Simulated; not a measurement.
(MgO)7/(ZnO)3 wurtzite (11-20) superlattice on GaN (MgO held in this type, which need not be the stable form)

A (11-20) superlattice of 7 layers of MgO and 3 of ZnO (both in the wurtzite type), in-plane lattice that of GaN; the cell holds Mg14O20Zn6 (MgO held in this type, which need not be the stable form).

The numbers are results of PBE (plane waves to 420 eV, PAW), not measurements. No spin–orbit coupling; PBE gaps are too small against experiment. Its k-point mesh 4×5×2, Fermi–Dirac width 0.01 eV.

```
Quantity                                                                                         Result
----------------------------------------------------------------------  -------------------------------
period                                                                                          16.63 Å
in-plane lattice vector                                                                         5.574 Å
strain of bulk ZnO held on this lattice, in plane and along the normal  -1.87 and -0.95 %, then +1.58 %
PBE gap of the superlattice over the mesh and listed points off it                              1.91 eV
```

```
CELL_PARAMETERS angstrom
      5.57390     0.00000     0.00000
      0.00000     5.24372     0.00000
      0.00000     0.00000    16.62741
ATOMIC_POSITIONS crystal
  Mg 0.00248 0.99756 0.99902
  O  0.00107 0.37808 0.00072
  Mg 0.66419 0.49756 0.99902
  O  0.66559 0.87808 0.00072
  Mg 0.50075 0.99951 0.09953
  O  0.50355 0.38160 0.09941
  Mg 0.16591 0.49951 0.09953
  O  0.16312 0.88160 0.09941
  Mg 0.00149 0.99918 0.19942
  O  0.00361 0.38212 0.19951
  Mg 0.66517 0.49918 0.19942
  O  0.66306 0.88212 0.19951
  Mg 0.50161 0.99923 0.29958
  O  0.50356 0.38223 0.29958
  Mg 0.16506 0.49923 0.29958
  O  0.16310 0.88223 0.29958
  Mg 0.00149 0.99918 0.39975
  O  0.00361 0.38212 0.39966
  Mg 0.66517 0.49918 0.39975
  O  0.66306 0.88212 0.39966
  Mg 0.50075 0.99951 0.49964
  O  0.50355 0.38160 0.49976
  Mg 0.16591 0.49951 0.49964
  O  0.16312 0.88160 0.49976
  Mg 0.00248 0.99756 0.60015
  O  0.00107 0.37808 0.59844
  Mg 0.66419 0.49756 0.60015
  O  0.66559 0.87808 0.59844
  Zn 0.50400 0.99299 0.69939
  O  0.50278 0.37571 0.69890
  Zn 0.16267 0.49299 0.69939
  O  0.16389 0.87571 0.69890
  Zn 0.00582 0.99111 0.79958
  O  0.00190 0.37394 0.79958
  Zn 0.66084 0.49111 0.79958
  O  0.66477 0.87394 0.79958
  Zn 0.50400 0.99299 0.89978
  O  0.50278 0.37571 0.90027
  Zn 0.16267 0.49299 0.89978
  O  0.16389 0.87571 0.90027
```
